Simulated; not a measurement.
Faces of fcc Pb, relaxed in 1x1 cells (a = 5.039 Å). A vicinal face is read as terraces and steps: γ(θ) = γ(terrace)·cos θ + (β/h)·sin θ, with θ the angle to the terrace, h the step's height and β the energy a length of step; on such narrow terraces β holds the steps' interaction too.

All values below come from PBE without spin–orbit coupling (plane waves to 420 eV, PAW). The slabs are thin (five layers for (100) and (111)), and Pb's surface energies oscillate with thickness through quantum-size effects. β comes from small differences between them, so the step energies are rough estimates for these slabs, not converged values.

```json
[
 {"face": "(100)", "γ (J/m²)": "0.34"},
 {"face": "(110)", "γ (J/m²)": "0.34"},
 {"face": "(111)", "γ (J/m²)": "0.29"},
 {"face": "(210)", "γ (J/m²)": "0.36"},
 {"face": "(211)", "γ (J/m²)": "0.32"},
 {"face": "(221)", "γ (J/m²)": "0.30"},
 {"face": "(310)", "γ (J/m²)": "0.34"},
 {"face": "(311)", "γ (J/m²)": "0.34"},
 {"face": "(320)", "γ (J/m²)": "0.34"},
 {"face": "(322)", "γ (J/m²)": "0.29"},
 {"face": "(331)", "γ (J/m²)": "0.30"}
]
```

Question: What step energy does (211) give on (111) terraces?

Answer: θ = 19.5°, h = a/√3 = 2.91 Å, so β = (0.32 − 0.29·cos θ)·h / sin θ = 25 meV/Å (1 J/m² = 62.4 meV/Å²).

Question: What step energy does (221) give on (111) terraces?

Answer: θ = 15.8°, h = a/√3 = 2.91 Å, so β = (0.30 − 0.29·cos θ)·h / sin θ = 14 meV/Å (1 J/m² = 62.4 meV/Å²).

Question: What step energy does (210) give on (100) terraces?

Answer: θ = 26.6°, h = a/2 = 2.52 Å, so β = (0.36 − 0.34·cos θ)·h / sin θ = 20 meV/Å (1 J/m² = 62.4 meV/Å²).
